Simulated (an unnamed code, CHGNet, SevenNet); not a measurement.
# LiNbO3 (R-3c, No. 167, 10 atoms in the cell; start COD 2101178; high-temperature phase): lattice parameter c by level of theory

No measured value is used here.

```csv
level (code),value (Å)
CHGNet 0.3.0,13.981
CHGNet-r²SCAN,13.819
SevenNet-l3i5,13.900
PBEsol (unnamed code),13.648
r²SCAN (unnamed code),…
```

Problem. Complete the blanks.

Solution. 
- r²SCAN (unnamed code), value (Å): 13.689

All five cells keep the start's R-3c symmetry, that of the paraelectric phase. At low temperature LiNbO3 is ferroelectric (R3c), so these static cells are not its ground state. Cutoffs differ between the levels. The unnamed code's density-functional and Hartree–Fock values are scalar-relativistic unless marked +SOC, with PAW data made under PBE.

Machine-learned potentials (CHGNet 0.3.0, CHGNet-r²SCAN, SevenNet-l3i5) are trained on DFT data: a solid inside that data is no test of them.
